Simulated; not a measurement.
An input for Zr 2H (hh) (in a parent form that need not be the stable one):

Input:
```yaml
crystal:
  lattice:
    - [3.2031937, 0.0, 0.0]
    - [-1.6015969, 2.7740471, 0.0]
    - [0.0, 0.0, 5.2307934]
  atoms:
    - { symbol: Zr, position: [0.0, 0.0, 0.0] }
    - { symbol: Zr, position: [0.3333333, 0.6666667, 0.5] }
basis:
  ecutwfc: 420
  ecutrho_ratio: 4
  xc_grid: 2
kpoints:
  mp_grid: { grid: [27, 27, 24] }
hamiltonian:
  xc: pbe
  dispersion: none
  pseudopotentials: { kind: paw }
scf:
  n_extra_bands: 13
  occupations: { method: fermi_dirac, width: 0.1 }
output:
  forces: true
  stress: true
relax:
  f_tol: 0.01
  max_steps: 60
  cell: { stress_tol: 0.03 }
```

All values below come from PBE (plane waves to 420 eV, PAW). No spin–orbit coupling. Its k-point mesh 27×27×24, Fermi–Dirac width 0.1 eV.

Task: What does the end of the output print (band table and long remarks left out, numbers rounded to eight decimals)?

Result: 
```
SCF converged after 8 iterations
Free energy (F): -8367.705633 eV
Harris-Foulkes:  -8367.705633 eV  (|F-HF|=1.82e-12)
Internal energy: -8367.635548 eV  (E = F + TS)
E sigma→0 (E₀):  -8367.670591 eV
Entropy (-TS):   -0.070085 eV (-35.043 meV/atom)
Fermi energy:    13.895137 eV
--- Per-component energies (eV) ---
  E_band       = -195.656136
  E_kinetic    = 664.999691
  E_local      = -1258.527663  (includes V_loc(G=0)·N_el)
  E_nonlocal   = 161.050240
  E_hartree    = 389.554110
  E_xc         = -322.811087
  E_vxc        = -381.175023  (∫ρ·V_xc dr)
  E_paw        = -5908.235978  (= ΣΔE_a)
  E_vpaw       = -161.111650  (= ΣTr[D̂ρ^β])
  E_aug_tail   = 0.000049  (compensation charges beyond the density's cutoff)
  E_ewald      = -2093.664910
  E_smearing   = -0.070085  (= −TS)
  E_closure    = 0.000000  (closes the sum)
  Σ components = -8367.705633   (vs F -8367.705633, Δ=0.00e0)
--- Forces (eV/Å), atoms counted from 1 ---
  atom   1  Zr     0.00000000     0.00000000     0.00000000
  atom   2  Zr    0.00000000    0.00000000     0.00000000
  max |Σ_I F_I| component: 3.70e-17 eV/Å
--- Stress (GPa, compression-positive) ---
        0.001584       0.000000       0.000000
        0.000000       0.001584       0.000000
        0.000000       0.000000      -0.002557
  P = ⅓ Tr σ = 0.0002 GPa (0.002 kbar)
--- Relaxed structure (4 steps of the walk, 4 accepted, 1 SCFs on fresh bases) ---
  F+E_penalty+E_count = -8367.70563340 eV   max|allowed force component| = 2.776e-17 eV/Å   (the final SCF, on the basis selected at the relaxed cell)
  cell:  # Å, volume = 46.8002 Å³
    - [3.23025554, 2.91113976e-8, 0.0]
    - [-1.61512779, 2.79748334, 0.0]
    - [0.0, 0.0, 5.17896442]
  atoms:
    - { symbol: Zr, position: [0.0, 0.0, 0.0] }
    - { symbol: Zr, position: [0.33333333, 0.66666667, 0.50000000] }
```

Cost: around 3 core-minutes (rough).
